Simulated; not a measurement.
Start of a relaxation of (ZnO)4/(CdO)2 wurtzite (0001) superlattice on ZnO (CdO held in this type, which need not be the stable form):

```
CELL_PARAMETERS angstrom
      3.27948     0.00000     0.00000
     -1.63974     2.84012     0.00000
      0.00000     0.00000    16.83110
ATOMIC_POSITIONS crystal
  Zn 0.33333 0.66667 0.00000
  O  0.33333 0.66667 0.11826
  Zn 0.66667 0.33333 0.15726
  O  0.66667 0.33333 0.27553
  Zn 0.33333 0.66667 0.31453
  O  0.33333 0.66667 0.43279
  Zn 0.66667 0.33333 0.47179
  O  0.66667 0.33333 0.59005
  Cd 0.33333 0.66667 0.63605
  O  0.33333 0.66667 0.77553
  Cd 0.66667 0.33333 0.82152
  O  0.66667 0.33333 0.96100
```

The numbers are results of PBE (plane waves to 420 eV, PAW), not measurements. Scalar-relativistic, without spin–orbit coupling. Its k-point mesh 12×12×2, Fermi–Dirac width 0.01 eV.

Held fixed: cell quantities a, b, angles; free forces relaxed under 0.02 eV/Å.

Question: What does it relax into, and how much energy is released?

Answer: The energy falls by 0.612 eV, and the end has space group P3m1, which the start had and the run cannot lower.

```
CELL_PARAMETERS angstrom
      3.27948     0.00000     0.00000
     -1.63974     2.84012     0.00000
      0.00000     0.00000    17.11717
ATOMIC_POSITIONS crystal
  Zn 0.33333 0.66667 0.00217
  O  0.33333 0.66667 0.11780
  Zn 0.66667 0.33333 0.15758
  O  0.66667 0.33333 0.27312
  Zn 0.33333 0.66667 0.31303
  O  0.33333 0.66667 0.42848
  Zn 0.66667 0.33333 0.46841
  O  0.66667 0.33333 0.58246
  Cd 0.33333 0.66667 0.64407
  O  0.33333 0.66667 0.77142
  Cd 0.66667 0.33333 0.83322
  O  0.66667 0.33333 0.96253
```
